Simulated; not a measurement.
Unnamed-code run on CoPdO2 (R-3m, 4 atoms in the cell): self-consistent single point.

Method: LDA (PW92), PAW files made with PBE (plane waves; the unnamed code).

```
CoPdO2
1.0
    1.40220     0.80956     5.83504
   -1.40220     0.80956     5.83504
    0.00000    -1.61912     5.83504
Co Pd O
1 1 2
Direct
  0.50000   0.50000   0.50000
  0.00000   0.00000   0.00000
  0.88753   0.88753   0.88753
  0.11247   0.11247   0.11247
```
Moments meant for the start (each program seeds them in its own way; μB, in the order of the atoms Co Pd O O): 3.0 0.0 0.0 0.0.

Reference input (self-consistent single point, DFT, PBE, plane waves, PAW files): basis.ecutwfc = 30.9 Ry; kpoints.mp_grid.grid = 9 9 9; hamiltonian.xc = pbe; hamiltonian.pseudopotentials = {kind: paw} (an earlier, softer set of the program's PAW files); magnetization.spin_polarized = true; scf.occupations.method = gaussian; scf.occupations.width = 0.01 Ry. This run's input differs from it in these lines:

Unnamed-code input:
```diff
@@ -15,3 +15,3 @@
 hamiltonian:
-  xc: pbe
+  xc: lda
   pseudopotentials: { paw: { folder: ./paw }, kind: paw }
```

Output (repeated stretches shortened):

```
SCF iter   1: F=—  HF=-13016.183632 eV  |F-HF|=—  |Δ(HF+E_count)|=         —  Δρ=2.59e-1 (↑1.37e-1 ↓2.59e-1)  dr2=1.71e1  dr2_m=1.23e1  M=0.225 μB ∫|m|=0.473 μB  β_m=0.30  ethr=3.10e-3  ⟨swp⟩=5.1  Hψ=17958  notcnv=0
Mixer restart at iter 1: flushing history
all-band conjugate gradients solve this SCF's bands
preconditioner: auto → Kerker (q_TF=auto, 2.806 Å⁻¹)
spin=Collinear: Kerker preconditioning applied to the charge; magnetization (m = ρ↑ − ρ↓) channel mixes plain (no charge-response kernel on spin).
   [... lines left out ...]
SCF iter  13: F=—  HF=-13016.655395 eV  |F-HF|=—  |Δ(HF+E_count)|=   2.67e-8  Δρ=4.03e-6 (↑4.03e-6 ↓3.65e-6)  dr2=5.35e-8  dr2_m=9.20e-11  M=-0.000 μB ∫|m|=0.000 μB  β_m=0.96  ethr=8.93e-10  ⟨swp⟩=1.0  Hψ=5100  notcnv=0  defer=237
SCF iter  14: F=-13016.655395 eV  HF=-13016.655395 eV  |F-HF|=1.65e-9  |Δ(HF+E_count)|=   7.90e-9  Δρ=1.12e-6 (↑1.12e-6 ↓1.12e-6)  dr2=2.03e-9  dr2_m=1.08e-12  M=0.000 μB ∫|m|=0.000 μB  ethr=1.14e-10  ⟨swp⟩=7.6  Hψ=18349  notcnv=0
SCF 1 converged in 14 iterations: F = -13016.655395 eV  dr2 = 2.03e-9
WARN: the starting moments were not kept: the SCF closed with an absolute magnetisation of 5.9e-7 μB, where they sum to 3 μB in size (1 site) …
Magnetization: 0.0000 μB (23.5000 up, 23.5000 down)
   [... lines left out ...]
Absolute magnetization: 0.0000 μB (∫|ρ↑−ρ↓|, with the PAW one-centre terms)
Free energy (F): -13016.655395 eV
Fermi energy:    15.340939 eV
   [... lines left out ...]
  atom   4  O      0.00000000    -0.00000000     0.16121352
--- Stress (GPa, compression-positive) ---
       -4.552317       0.000000      -0.000000
        0.000000      -4.552317       0.000000
       -0.000000       0.000000      -3.274577
  P = ⅓ Tr σ = -4.1264 GPa (-41.264 kbar)
  The stress holds the Pulay correction. Without it, at fixed plane waves, as pw.x and ABINIT print it: P = -4.7314 GPa
```

The run converged in 14 iterations. Against the reference run the pressure goes from 14.58 to -4.13 GPa and the largest force goes from 0.063 to 0.161 eV/Å.

The starting cell comes from a database of computed structures (which also holds hypothetical and non-ambient phases and stackings), without a prior relaxation at this level. Its lattice was rescaled by a random factor within 2.5 % of one. The starting moments vanished: the run ended non-magnetic, which need not be the lowest state. The program warned that a starting moment was not kept. With a pressure of about -4 GPa the cell is away from its equilibrium volume at this level. The unnamed code's pressure includes its estimate of the finite-basis (Pulay) stress. Without the estimate this run gives -4.73 GPa.
